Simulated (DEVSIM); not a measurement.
**Schottky contact on p-type InP**

System: Schottky contact on p-type InP, at 300 K.

```
layer (left to right)  material  thickness (μm)  Na (cm⁻³)  τn (s)  τp (s)
---------------------  --------  --------------  ---------  ------  ------
1                           InP            12.0     7.6e15  4.2e-9  4.2e-9
2                           InP            26.0     2.5e18  4.2e-9  4.2e-9
```

Left contact: Schottky, work function 5.114 eV, emission velocity 8.5e6 cm/s. Right contact: ohmic. Voltage is applied to the left contact. Recombination: SRH at mid-gap, radiative, Auger. Mobility is μmin + (μ − μmin)/(1 + (N/Nref)^α).

This is a model device: material constants are rounded textbook-type values typed into the input, and sizes, dopings and lifetimes were drawn at random. Values at 300 K.

```
parameter          InP
-------------  -------
gap (eV)         1.344
affinity (eV)     4.38
permittivity      12.5
Nc (cm⁻³)       5.7e17
Nv (cm⁻³)       1.1e19
μn (cm²/Vs)       5200
μp (cm²/Vs)        170
μn,min             400
μp,min              10
Nref,n            3e17
Nref,p          4.9e17
αn                0.47
αp                0.62
B (cm³/s)      1.2e-10
Cn (cm⁶/s)       9e-31
Cp (cm⁶/s)       9e-31
```

Model (solved in DEVSIM): 1D drift-diffusion, Boltzmann statistics, complete ionisation; no tunnelling, impact ionisation, image-force lowering or self-heating. Metal contacts follow the ideal Schottky-Mott rule: no Fermi-level pinning, no interface dipoles.

| Property | Result |
|---|---|
| Potential step across the device at zero bias | 0.572 V |
| Dark forward voltage at 1 A/cm² | 0.227 V |
| Dark forward voltage at 100 A/cm² | 0.981 V |

Dark forward current:

```json
[
 {"V (V)": "-0.05", "J (A/cm²)": "-0.0017"},
 {"V (V)": "-0.20", "J (A/cm²)": "-0.46"},
 {"V (V)": "-0.35", "J (A/cm²)": "-10"},
 {"V (V)": "-0.50", "J (A/cm²)": "-29"},
 {"V (V)": "-0.65", "J (A/cm²)": "-51"},
 {"V (V)": "-0.80", "J (A/cm²)": "-73"},
 {"V (V)": "-0.95", "J (A/cm²)": "-95"},
 {"V (V)": "-1.10", "J (A/cm²)": "-120"},
 {"V (V)": "-1.25", "J (A/cm²)": "-140"},
 {"V (V)": "-1.40", "J (A/cm²)": "-160"},
 {"V (V)": "-1.55", "J (A/cm²)": "-190"},
 {"V (V)": "-1.70", "J (A/cm²)": "-210"},
 {"V (V)": "-1.85", "J (A/cm²)": "-230"},
 {"V (V)": "-2.00", "J (A/cm²)": "-260"}
]
```
